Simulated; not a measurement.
Unnamed-code run on Zr2Rh (Ibam, 6 atoms in the cell): self-consistent single point.

Method of the run: PBEsol with spin-orbit coupling, PAW files made with PBE (plane waves; the unnamed code).

```xyz
6
Lattice="-3.1701 3.1791 2.7796 3.1701 -3.1791 2.7796 3.1701 3.1791 -2.7796" Properties=species:S:1:pos:R:3 pbc="T T T"
Zr     1.0648     5.2897     0.0000
Zr     2.1053    -2.1106     2.7796
Zr     1.0648     1.0686     2.7796
Zr     2.1053     2.1106     0.0000
Rh     3.1701     0.0000     1.3898
Rh     0.0000     3.1791     1.3898
```

Reference input (self-consistent single point, DFT, PBEsol, plane waves, PAW files made with PBE): kpoints.mp_grid.grid = 5 5 5; hamiltonian.xc = pbesol; hamiltonian.pseudopotentials = {kind: paw} (the program's default PAW files); scf.occupations.method = fermi_dirac; scf.occupations.width = 0.05 eV. This run's input differs from it in these lines:

Unnamed-code input:
```diff
@@ -17,3 +17,6 @@
   xc: pbesol
-  pseudopotentials: { paw: { folder: ./paw }, kind: paw }
+  pseudopotentials: { paw: { folder: ./paw }, kind: paw_fr }
+magnetization:
+  noncollinear: true
+  spin_orbit: true
 scf:
```

Output, abridged:

```
SCF iter   1: F=—  HF=-29225.824515 eV  |F-HF|=—  |Δ(HF+E_count)|=         —  Δρ=3.34e-1  dr2=2.64e2  dr2_m=0.00e0 (ungated)  ethr=3.10e-3  |M|=0.00e0 ∫|m|=0.00e0 μB  |m|>n=0.0e0 m-floor=0.0e0 τ_xc=0.0e0  β_m=0.30  ⟨swp⟩=6.0  Hψ=5815  notcnv=0  defer=8
all-band conjugate gradients solve this SCF's bands
preconditioner: auto → Kerker (q_TF=auto, 2.590 Å⁻¹)
spin=Noncollinear: Kerker preconditioning applied to the charge; magnetization (m_x, m_y, m_z) channels mix plain (no charge-response kernel on spin).
   [... lines left out ...]
SCF iter   9: F=—  HF=-29202.460910 eV  |F-HF|=—  |Δ(HF+E_count)|=   3.17e-7  Δρ=1.06e-5  dr2=3.56e-7  dr2_m=0.00e0 (ungated)  ethr=4.09e-9  |M|=0.00e0 ∫|m|=0.00e0 μB  |m|>n=0.0e0 m-floor=0.0e0 τ_xc=0.0e0  β_m=0.97  ⟨swp⟩=2.0  Hψ=1527  notcnv=0  defer=122
SCF iter  10: F=-29202.460910 eV  HF=-29202.460910 eV  |F-HF|=6.11e-10  |Δ(HF+E_count)|=   5.12e-8  Δρ=7.24e-7  dr2=8.83e-10  dr2_m=0.00e0 (ungated)  ethr=1.22e-10  |M|=0.00e0 ∫|m|=0.00e0 μB  |m|>n=0.0e0 m-floor=0.0e0 τ_xc=0.0e0  ⟨swp⟩=11.3  Hψ=5300  notcnv=0
SCF 1 converged in 10 iterations: F = -29202.460910 eV  dr2 = 8.83e-10
Magnetization: |M| = 0.0000 μB,  M = (+0.0000, +0.0000, +0.0000) μB
Absolute magnetization: 0.0000 μB (∫|m|)
  site 0: m = (+0.0000, +0.0000, +0.0000) μB, |m| = 0.0000 μB  (R = 1.13 Å)
  site 1: m = (+0.0000, +0.0000, +0.0000) μB, |m| = 0.0000 μB  (R = 1.13 Å)
  site 2: m = (+0.0000, +0.0000, +0.0000) μB, |m| = 0.0000 μB  (R = 1.13 Å)
  site 3: m = (+0.0000, +0.0000, +0.0000) μB, |m| = 0.0000 μB  (R = 1.13 Å)
  site 4: m = (+0.0000, +0.0000, +0.0000) μB, |m| = 0.0000 μB  (R = 1.13 Å)
  site 5: m = (+0.0000, +0.0000, +0.0000) μB, |m| = 0.0000 μB  (R = 1.13 Å)
Free energy (F): -29202.460910 eV
Internal energy: -29202.398413 eV  (E = F + TS)
E sigma→0 (E₀):  -29202.429662 eV
Entropy (-TS):   -0.062497 eV (-10.416 meV/atom)
Fermi energy:    17.016612 eV
   [... lines left out ...]
  atom   6  Rh     0.00000000     0.00000000     0.00000000
--- Stress (GPa, compression-positive) ---
        6.051126       0.000000       0.000000
        0.000000       5.980166       0.000000
        0.000000       0.000000       4.604113
  P = ⅓ Tr σ = 5.5451 GPa (55.451 kbar)
  The stress holds the Pulay correction. Without it, at fixed plane waves, as pw.x and ABINIT print it: P = 5.4951 GPa
```

The run converged in 10 iterations. Against the reference run the pressure moves little (5.52 to 5.55 GPa) and the largest force stays at 0.329 eV/Å.

The starting cell comes from a database of computed structures (which also holds hypothetical and non-ambient phases and stackings), without a prior relaxation at this level. Its lattice was rescaled by a random factor within 2.5 % of one. With a pressure of about 6 GPa the cell is away from its equilibrium volume at this level. The unnamed code's pressure includes its estimate of the finite-basis (Pulay) stress.

Cost on one core of a shared machine: roughly 30 s.
